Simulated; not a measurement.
Start from KBr in the rock salt structure (space group Fm-3m, No. 225; a = 6.7052 Å). Axes: x, y, z lie along the cube axes.

Calculations: PBE, no SOC.

Base values:

```
Item                   Result
-------------  --------------
Band gap              4.31 eV
Pressure             0.00 GPa
Electron mass  0.39 mₑ (at Γ)
```

It is then changed as follows: strain tensor (xx, yy, zz, yz, xz, xy) = (+1.72, +1.76, −0.03, −1.67, −1.29, −1.61) %; the atoms relax in the strained cell.

### Question
What happens to the band gap, pressure, electron mass and energy relative to the base?

### Answer
The band gap shrinks by 0.15 eV, from 4.31 eV to 4.16 eV; the pressure (mean of the normal stresses, compression positive) goes from zero to -0.41 GPa; the electron mass stays 0.39 mₑ (at Γ); the energy increases by 3.9 meV/atom.

Masses are band curvatures over ±0.01 Å⁻¹ around the edge. Stability against distortions was not tested.
